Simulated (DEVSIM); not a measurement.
Device: abrupt In0.49Ga0.51P p-n junction, at 300 K.

```tsv
layer (left to right)	material	thickness (μm)	Nd (cm⁻³)	Na (cm⁻³)	τn (s)	τp (s)
1	In0.49Ga0.51P	15.0	-	1.8e17	4.4e-9	4.4e-9
2	In0.49Ga0.51P	0.0760	1.8e16	-	4.4e-9	4.4e-9
```

Left contact: ohmic. Right contact: ohmic. Voltage is applied to the left contact. Recombination: SRH at mid-gap, Auger. Mobility is constant in doping.

Constants are typed, rounded textbook-type inputs, not results; the design itself was drawn at random and stands for no fabricated device. Values at 300 K.

| parameter | In0.49Ga0.51P |
|---|---|
| gap (eV) | 1.89 |
| affinity (eV) | 4 |
| permittivity | 11.8 |
| Nc (cm⁻³) | 9e17 |
| Nv (cm⁻³) | 1.3e19 |
| μn (cm²/Vs) | 1500 |
| μp (cm²/Vs) | 80 |
| Cn (cm⁶/s) | 3e-30 |
| Cp (cm⁶/s) | 3e-30 |

Model (solved in DEVSIM): 1D drift-diffusion, Boltzmann statistics, complete ionisation; no tunnelling, impact ionisation, image-force lowering or self-heating.

Question: Give the dark forward current.

Answer: 
| V (V) | J (A/cm²) |
|---|---|
| 0.10 | 2.8e-14 |
| 0.25 | 6.1e-13 |
| 0.45 | 3.3e-11 |
| 0.60 | 6.8e-10 |
| 0.80 | 3.9e-8 |
| 0.95 | 9.2e-7 |
| 1.15 | 0.00020 |
| 1.30 | 0.035 |
| 1.50 | 20 |
| 1.65 | 150 |
| 1.85 | 420 |
| 2.00 | 660 |
| 2.20 | 1000 |
| 2.35 | 1300 |
